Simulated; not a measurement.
The parent structure is a 24-atom supercell of P in the black-P type structure (space group Cmce, No. 64; a = 3.322 Å, b = 10.195 Å, c = 4.163 Å; layered, stacked along the Cartesian y axis) at its relaxed geometry.

The values are results of PBE-D3(BJ)/PAW, no spin-orbit coupling, not measurements.

For the base:

| Property | Value |
|---|---|
| Pressure | 0.0 GPa |

Perturbation: a neutral P interstitial (started 2.01 Å from the nearest host atom), atoms relaxed at fixed cell, starting from a slightly rattled geometry.

Task: What does the calculation give for the final site of the added atom after the change?

Result: The final site of the added atom comes out as 4 P at 2.10–2.40 Å.

Task: What happens to the pressure?

Result: The pressure goes from zero to 0.8 GPa.

The cell is small, so the values are those of an ordered compound at a high defect concentration; dilute-limit values will differ. The defect cell is not spin-polarised.
